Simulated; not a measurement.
Abridged output:

```
Relaxation: its limit of steps is 50 (relax.max_steps)
Pseudopotential: Mg, paw, valence charge 10
Pseudopotential: Sn, paw, valence charge 14
Crystal: 3 atoms, lattice volume = 81.002 Å³
Basis set: ecut = 420 eV, 1575 PW (Γ), exchange–correlation on 72×72×72 points (8 copies of the dense FFT grid, shifted against one another)
Bands: 21, of which v1, the nominal top of the filled ones, is band 17 counted from 1 (16 counted from 0)
Symmetry: 16 space group operations
k-points: 288 of 3375
Functional: x = pbe(κ = 0.804, μ = 0.2195149727645171), c = pbe(β = 0.06672455060314922)
SCF iter   1: F=—  HF=-9872.393969 eV  |F-HF|=—  |Δ(HF+E_count)|=         —  Δρ=3.02e-3  dr2=1.84e-2  ethr=1.77e-3  ⟨swp⟩=6.1  Hψ=29891  notcnv=0
SCF iter   2: F=—  HF=-9872.391262 eV  |F-HF|=—  |Δ(HF+E_count)|=   2.71e-3  Δρ=2.17e-3  dr2=9.94e-3  ethr=5.40e-5  ⟨swp⟩=1.1  Hψ=8430  notcnv=0
SCF 1 converged in 8 iterations: F = -9872.389123 eV  dr2 = 1.43e-8
relax step   1: F+E_penalty+E_count = -9872.38912309 eV  Δ(F+E_penalty+E_count) = +0.000e0 eV  max|allowed force component| = 9.252e-18 eV/Å  Δτ_max = 0.0000 Å  P = -0.850 GPa  Ω = 81.002 Å³  fix = [a, b, gamma]  reactions: a -1.156, b -1.156 GPa  (8 SCF iters, dr2 threshold 1.00e-7 eV, accepted)
[... steps on the carried basis left out ...]
relax step   3: F+E_penalty+E_count = -9872.38936266 eV  Δ(F+E_penalty+E_count) = -1.034e-5 eV  max|allowed force component| = 3.469e-18 eV/Å  Δτ_max = 0.0000 Å  P = -0.713 GPa  Ω = 80.704 Å³  energy of the carried Pulay correction = +1.673e-5 eV  fix = [a, b, gamma]  reactions: a -1.069, b -1.069 GPa  (5 SCF iters, dr2 threshold 4.69e-9 eV, accepted)
Crystal: 3 atoms, lattice volume = 80.704 Å³
SCF iter   1: F=—  HF=-9872.389340 eV  |F-HF|=—  |Δ(HF+E_count)|=         —  Δρ=2.79e-6  dr2=1.79e-9  ethr=5.96e-8  ⟨swp⟩=3.5  Hψ=46244  notcnv=0
SCF iter   2: F=—  HF=-9872.389345 eV  |F-HF|=—  |Δ(HF+E_count)|=   5.05e-6  Δρ=1.45e-6  dr2=1.13e-9  ethr=5.27e-12  ⟨swp⟩=3.3  Hψ=14329  notcnv=0
SCF 4 converged in 6 iterations: F = -9872.389345 eV  dr2 = 1.02e-12
SCF converged after 6 iterations
Free energy (F): -9872.389345 eV
Internal energy: -9872.377602 eV  (E = F + TS)
E sigma→0 (E₀):  -9872.383474 eV
Entropy (-TS):   -0.011743 eV (-3.914 meV/atom)
Fermi energy:    6.561704 eV
--- Forces (eV/Å), atoms counted from 1 ---
  atom   1  Mg     0.00000000     0.00000000     0.00000000
  atom   2  Mg     0.00000000     0.00000000    -0.00000000
  atom   3  Sn    -0.00000000     0.00000000     0.00000000
--- Stress (GPa, compression-positive) ---
       -1.068787       0.000000       0.000000
        0.000000      -1.068787       0.000000
        0.000000       0.000000       0.000127
  P = ⅓ Tr σ = -0.7125 GPa (-7.125 kbar)
--- Relaxed structure (3 steps of the walk, 3 accepted, 1 SCFs on fresh bases) ---
  cell:  # Å, volume = 80.7043 Å³
    - [4.893071061, -6.198514898690293e-113, -1.5654355238410684e-34]
    - [-6.198514898690293e-113, 4.893071061, -1.9057475942413006e-34]
    - [2.4465355305, -2.4465355305, 3.3708035888762478]
  atoms:
    - { symbol: Mg, position: [0.7499999999999999, 0.7499999999999999, 0.49999999999999994] }
    - { symbol: Mg, position: [0.24999999999999997, 0.24999999999999997, 0.49999999999999994] }
    - { symbol: Sn, position: [3.4886406084883183e-35, 1.9239616891529553e-35, 2.371910215731239e-35] }
```

Question: What was computed, and what are the main results?

Answer: Mg2Sn, 3 atoms in the cell, with DFT with PBE, PAW potentials and a 420 eV plane-wave cutoff, no spin-orbit coupling. The last SCF converged to F = -9872.389345 eV, or -3290.7964 eV per atom, at a pressure of -0.71 GPa. The total energy compares only with runs of the same code, potentials and settings.

The cells carry an imposed strain or load. No phonon test of stability was made. The cell was made from Mg2Sn (space group Fm-3m, No. 225) by this change: biaxial strain +1.50 %, plane normal [001], relaxed out of plane.

Keys are those of the program.
